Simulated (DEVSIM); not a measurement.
System: Schottky contact on n-type GaP, at 400 K.

```csv
layer (left to right),material,thickness (μm),Nd (cm⁻³),τn (s),τp (s)
1,GaP,0.950,1.1e16,2e-6,2e-6
```

Left contact: Schottky, work function 5.48 eV, emission velocity 1.2e7 cm/s. Right contact: ohmic. Voltage is applied to the left contact. Recombination: SRH at mid-gap, radiative, Auger. Mobility is μmin + (μ − μmin)/(1 + (N/Nref)^α).

This is a model device: material constants are rounded textbook-type values typed into the input, and sizes, dopings and lifetimes were drawn at random. Values at 300 K; Nc and Nv go as T^1.5, mobilities as T to minus their exponent, the gap by Varshni's rule with the affinity fixed.

| parameter | GaP |
|---|---|
| gap (eV) | 2.26 |
| affinity (eV) | 3.8 |
| permittivity | 11.1 |
| Nc (cm⁻³) | 1.8e19 |
| Nv (cm⁻³) | 1.9e19 |
| μn (cm²/Vs) | 250 |
| μp (cm²/Vs) | 150 |
| μn,min | 10 |
| μp,min | 10 |
| Nref,n | 4.4e18 |
| Nref,p | 1e18 |
| αn | 0.8 |
| αp | 0.85 |
| T exponent of μn | 1.6 |
| T exponent of μp | 1.98 |
| B (cm³/s) | 1e-13 |
| Cn (cm⁶/s) | 1e-30 |
| Cp (cm⁶/s) | 1e-30 |
| Varshni α (eV/K) | 0.00058 |
| Varshni β (K) | 372 |

Model (solved in DEVSIM): 1D drift-diffusion, Boltzmann statistics, complete ionisation; no tunnelling, impact ionisation, image-force lowering or self-heating. Metal contacts follow the ideal Schottky-Mott rule: no Fermi-level pinning, no interface dipoles.

### Question
Give the dark forward current.

### Answer

```json
[
 {"V (V)": "0.05", "J (A/cm²)": "8.6e-14"},
 {"V (V)": "0.15", "J (A/cm²)": "1.5e-12"},
 {"V (V)": "0.25", "J (A/cm²)": "2.4e-11"},
 {"V (V)": "0.35", "J (A/cm²)": "4.1e-10"},
 {"V (V)": "0.45", "J (A/cm²)": "7.2e-9"},
 {"V (V)": "0.55", "J (A/cm²)": "1.3e-7"},
 {"V (V)": "0.65", "J (A/cm²)": "2.2e-6"},
 {"V (V)": "0.75", "J (A/cm²)": "3.8e-5"},
 {"V (V)": "0.85", "J (A/cm²)": "0.00066"},
 {"V (V)": "0.95", "J (A/cm²)": "0.011"},
 {"V (V)": "1.10", "J (A/cm²)": "0.72"},
 {"V (V)": "1.20", "J (A/cm²)": "9.8"},
 {"V (V)": "1.30", "J (A/cm²)": "74"},
 {"V (V)": "1.40", "J (A/cm²)": "230"},
 {"V (V)": "1.50", "J (A/cm²)": "450"},
 {"V (V)": "1.60", "J (A/cm²)": "690"},
 {"V (V)": "1.70", "J (A/cm²)": "950"},
 {"V (V)": "1.80", "J (A/cm²)": "1200"},
 {"V (V)": "1.90", "J (A/cm²)": "1500"},
 {"V (V)": "2.00", "J (A/cm²)": "1800"}
]
```
